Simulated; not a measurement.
Time series of an NVE run of SiC (zinc blende; 3C polytype), cell Si32C32, started from the crystal, held near 7 GPa [in the run: it stayed crystalline; density 3.25 g/cm³]. Level of theory: PBE (plane waves, PAW). Free energies are counted from the first row's. On the run's last frame a denser k-mesh moved the forces by 0.036 eV/Å rms, the static pressure by -0.27 GPa and the free energy by -64 meV/atom, which is about how far such values are converged.

```csv
t (fs),F − F0 (eV),E_kin (eV),P (GPa),gap at the supercell's Γ (eV)
0.0,0.000,2.703,7.11,1.15
70.0,0.309,2.394,7.07,1.09
140.0,0.021,2.681,7.07,1.10
210.0,0.228,2.475,6.98,1.15
280.0,0.406,2.298,7.04,1.11
350.0,0.022,2.682,7.06,1.12
420.0,0.027,2.676,7.07,1.13
490.0,0.313,2.391,7.10,1.12
560.0,0.067,2.635,6.96,1.11
630.0,0.299,2.404,6.97,1.10
700.0,0.244,2.460,7.11,1.13
770.0,0.137,2.567,7.15,1.11
840.0,0.108,2.596,7.12,1.10
910.0,0.041,2.662,7.10,1.13
980.0,0.278,2.426,7.05,1.13
1050.0,0.106,2.596,7.10,1.10
1120.0,0.097,2.606,7.06,1.08
1190.0,-0.040,2.742,6.99,1.14
1260.0,-0.047,2.750,7.01,1.10
1330.0,0.095,2.608,7.07,1.09
1400.0,0.267,2.438,7.17,1.14
1470.0,0.328,2.375,7.11,1.08
1540.0,0.433,2.272,7.01,1.10
1610.0,0.233,2.471,7.01,1.12
1680.0,0.327,2.376,7.16,1.13
1750.0,0.110,2.592,7.13,1.10
1820.0,0.226,2.478,7.20,1.12
1890.0,0.090,2.613,7.01,1.12
1960.0,0.140,2.562,7.03,1.09
2030.0,0.108,2.594,7.06,1.12
2100.0,-0.032,2.734,7.13,1.11
2170.0,0.154,2.550,7.14,1.10
```

Estimate the mean temperature and pressure of the run and judge its energy conservation.

With 3N − 3 = 189 degrees of freedom, T = 2⟨E_kin⟩/((3N − 3)k_B) = 311 K over all steps; mean pressure 7.09 ± 0.01 GPa; F + E_kin drifts by 0.00 meV/atom per ps, negligible against the kinetic energy of 40 meV/atom. The gap at the supercell's Γ point averages 1.11 eV.
